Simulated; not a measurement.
Starting structure for Ag on the 1x1 (100) surface of monoclinic ZrO2 (cut with top plane 2 O), one in a 1x1 cell, started at the site 'hollow O-O-O'.

Host crystal: monoclinic ZrO2, with a band gap (PBE, scalar-relativistic without spin-orbit coupling).

```
CELL_PARAMETERS angstrom
      5.24177     0.00000     0.00000
      0.00000     5.37884     0.00000
      0.00000     0.00000    29.00000
ATOMIC_POSITIONS crystal
  O  0.19624 0.87249 0.33776
  O  0.30376 0.37249 0.33776
  Zr 0.07348 0.16444 0.37438
  Zr 0.42652 0.66444 0.37438
  O  0.74107 0.90195 0.40069
  O  0.75893 0.40195 0.40069
  O  0.24260 0.43749 0.42438
  O  0.25740 0.93749 0.42438
  Zr 0.55443 0.17422 0.45111
  Zr 0.94557 0.67422 0.45111
  O  0.66766 0.50149 0.48762
  O  0.83234 0.00149 0.48762
  O  0.16766 0.67438 0.51238
  O  0.33234 0.17438 0.51238
  Zr 0.05443 0.00165 0.54889
  Zr 0.44557 0.50165 0.54889
  O  0.74260 0.73839 0.57562
  O  0.75740 0.23839 0.57562
  O  0.24107 0.27393 0.59931
  O  0.25893 0.77393 0.59931
  Zr 0.57348 0.01144 0.62562
  Zr 0.92652 0.51144 0.62562
  O  0.69624 0.30339 0.66224
  O  0.80376 0.80339 0.66224
  Ag 0.19624 0.14452 0.71258
```

All values below come from PBE (plane waves to 420 eV, PAW).

Slab: 25 atoms, 9.4 Å thick at the start under the adsorbate (thin: gaps and levels are the slab's own); k 4x4x1, smearing 0.01 eV, dipole-corrected; 12 atoms held, the rest relaxed; no symmetry held; spin-polarised, no spin-orbit, no U, no dispersion correction. Held atoms (counted from 1): 1, 2, 3, 4, 5, 6, 7, 8, 9, 10, 11, 12.

Which atoms move most when this structure relaxes, how far, and what energy is gained?

the energy falls by 0.28 eV. The run ends with a moment of 1.0 μB a cell. At the end the host atoms nearest to Ag are two O, at 2.36 and 2.60 Å, then a Zr at 3.08 Å. In PBE this end structure is, or lies within 0.03 eV of, the lowest of the starts that converged. Moves over a fifth of the largest (Å, atoms counted from 1):

```csv
atom,Δx,Δy,Δz
Ag25,-0.38,-0.62,-0.43
O23,0.24,-0.13,0.09
```

Path of the relaxation:

```tsv
step	E − E_final (eV)	largest force component (eV/Å)
1	0.283	0.653
2	0.213	0.254
4	0.059	0.195
5	0.022	0.125
6	0.011	0.138
7	0.004	0.090
10	0.000	0.029
11	0.000	0.029
```
